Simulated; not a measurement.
**How the cohesive energy of fluorite NiSi2 moves with the method**

No measured value is used here.

| level (code) | value (eV/atom) | cell (Å³/atom) |
|---|---|---|
| LDA | 6.03 | 12.76 |
| PBE | 4.98 | 13.46 |
| r²SCAN | 5.01 | 13.02 |
| PBE0 | 4.48 | 12.96 |

PBE0: the run has no spin polarisation, so it can have missed a magnetic state. PBE0: the free atom's electronic state is in doubt. Each level is taken at its own relaxed cell. Cutoffs and k meshes differ between the levels. The program's density-functional and Hartree–Fock values are scalar-relativistic unless marked +SOC, with PAW data made under PBE.

The program is a quantum-chemistry and plane-wave code.
